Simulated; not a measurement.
Base system: ZnGeP2 in the chalcopyrite structure (space group I-42d, No. 122; a = 5.4242 Å, c = 10.7095 Å).

Levels (PAW): PBEsol (420 eV, scalar-relativistic without spin-orbit coupling); HSE06 (420 eV, scalar-relativistic without spin-orbit coupling).

The geometry is relaxed with PBEsol.

- PBEsol lowest conduction level above the VBM at special points: M 1.12 eV; X 1.16 eV; Γ 1.24 eV

With HSE06 at the same geometry, the lowest conduction level above the VBM at special points changes from M 1.12 eV; X 1.16 eV; Γ 1.24 eV to M 1.92 eV; X 2.05 eV; Γ 2.01 eV.

Single points use the geometry relaxed with PBEsol. The hybrid gap comes from the SCF mesh plus the semilocal run's edge points and a few special points and is an upper bound. The levels and masses belong to the bands next to the band gap. Stability against distortions was not tested.
